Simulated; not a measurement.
ZnSe in the zinc blende type, held in plane at the (001) lattices named and relaxed along the normal at PBE; tensile side. Left out are strains over 5 %, unequal in-plane strains and gaps under 0.1 eV.

Methods: PBE (plane waves to 420 eV, PAW); HSE06 with spin-orbit coupling (plane waves to 420 eV, PAW). Geometries and values that name no level are of the first. Values not marked SOC have no spin–orbit coupling; PBE gaps are too small against experiment. HSE06 ran on meshes of its own (4×4×3); its edges and gaps are taken over the mesh and over extra points off it, mostly where PBE has its edges.

```csv
in-plane lattice of,in-plane strain (%),HSE06+SOC gap (eV)
ZnSe +1 %,1.010,2.05
Ge +1 %,1.600,2.01
BeTe +3 %,1.770,2.00
ZnSe +2 %,2.010,withheld
MgS +3 %,2.380,1.95
Ge +2 %,2.600,1.94
ZnSe +3 %,3.010,1.91
```

Task: Fit y = a + b x to the rows shown by least squares, with x the second column and y the third, and predict the withheld row.

Result: The fit gives a = 2.123 and b = -0.0708, with a root-mean-square miss of 0.002 on the rows shown. At x = 2.010 it predicts 1.98; the run gives 1.98, a miss of 0.00.
